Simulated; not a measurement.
A geometry from early in the relaxation of Co on a Pd site (middle of the slab) in a 3x3 cell of the 1x1 (111) surface of fcc Pd.

```
CELL_PARAMETERS angstrom
      8.36583     0.00000     0.00000
     -4.18292     7.24502     0.00000
      0.00000     0.00000    26.00000
ATOMIC_POSITIONS crystal
  Pd 0.11111 0.22222 0.36893
  Pd 0.11111 0.55556 0.36893
  Pd 0.11111 0.88889 0.36893
  Pd 0.44444 0.22222 0.36893
  Pd 0.44444 0.55556 0.36893
  Pd 0.44444 0.88889 0.36893
  Pd 0.77778 0.22222 0.36893
  Pd 0.77778 0.55556 0.36893
  Pd 0.77778 0.88889 0.36893
  Co 0.22222 0.11111 0.45653
  Pd 0.22222 0.44444 0.45653
  Pd 0.22222 0.77778 0.45653
  Pd 0.55556 0.11111 0.45653
  Pd 0.55556 0.44444 0.45653
  Pd 0.55556 0.77778 0.45653
  Pd 0.88889 0.11111 0.45653
  Pd 0.88889 0.44444 0.45653
  Pd 0.88889 0.77778 0.45653
  Pd 0.00000 0.00000 0.54347
  Pd 0.00000 0.33333 0.54347
  Pd 0.00000 0.66667 0.54347
  Pd 0.33333 0.00000 0.54347
  Pd 0.33333 0.33333 0.54347
  Pd 0.33333 0.66667 0.54347
  Pd 0.66667 0.00000 0.54347
  Pd 0.66667 0.33333 0.54347
  Pd 0.66667 0.66667 0.54347
  Pd 0.11111 0.22222 0.63107
  Pd 0.11111 0.55556 0.63107
  Pd 0.11111 0.88889 0.63107
  Pd 0.44444 0.22222 0.63107
  Pd 0.44444 0.55556 0.63107
  Pd 0.44444 0.88889 0.63107
  Pd 0.77778 0.22222 0.63107
  Pd 0.77778 0.55556 0.63107
  Pd 0.77778 0.88889 0.63107
```

Slab: 36 atoms, 6.8 Å thick at the start (thin: gaps and levels are the slab's own); k 4x4x1, smearing 0.1 eV, dipole-corrected; one frame; symmetry of the start imposed; spin-polarised, no spin-orbit, no U.

### Question
Which of the free atoms feel forces over three tenths of the largest in PBE run with an electronic-structure code, and what are they? Held atoms (counted from 1): 1, 2, 3, 4, 5, 6, 7, 8, 9.

### Answer


```
atom  Fx (eV/Å)     Fy     Fz
----  ---------  -----  -----
Pd11       0.21  -0.35   0.00
Pd12      -0.20   0.36   0.00
Pd13      -0.41   0.00   0.00
Pd14      -0.21  -0.35   0.00
Pd16       0.41   0.00   0.00
Pd18       0.20   0.36   0.00
Pd19       0.19   0.11  -0.33
Pd22      -0.19   0.11  -0.33
Pd23       0.00  -0.22  -0.33
```
